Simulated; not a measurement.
Functionals compared on a Pt slab with (111) faces (9 atoms a cell, 9 planes), at the in-plane lattice given, in the program (plane waves, PAW). The structure was relaxed with PBE; the other rows are single points on it. Cutoff 420 eV (500 eV for r2SCAN).

End structure:

```xyz
9
Lattice="2.7719 0.0000 0.0000 1.3859 2.4005 0.0000 0.0000 0.0000 35.5000" Properties=species:S:1:pos:R:3 pbc="T T T"
Pt     1.3859     0.8002     7.7482
Pt     2.7719     1.6003    10.0897
Pt     0.0000     0.0000    12.4075
Pt     1.3859     0.8002    14.7272
Pt     2.7719     1.6003    17.0528
Pt     0.0000     0.0000    19.3785
Pt     1.3859     0.8002    21.6983
Pt     2.7719     1.6003    24.0160
Pt     0.0000     0.0000    26.3575
```

Set-up: 9 atoms; mesh 12x12x1; 0.1 eV smearing; dipole correction on; all atoms relaxed; held to the start's symmetry, so lower structures may exist; no spin, no spin-orbit, no U. These notes are the PBE run's.

```json
[
 {"functional": "PBE", "work function of the top face (eV)": "5.71", "rough cost of the single point": "–"},
 {"functional": "r2SCAN", "work function of the top face (eV)": "5.78", "rough cost of the single point": "about 70 core-seconds (a rough figure)"}
]
```

The program is an electronic-structure code.
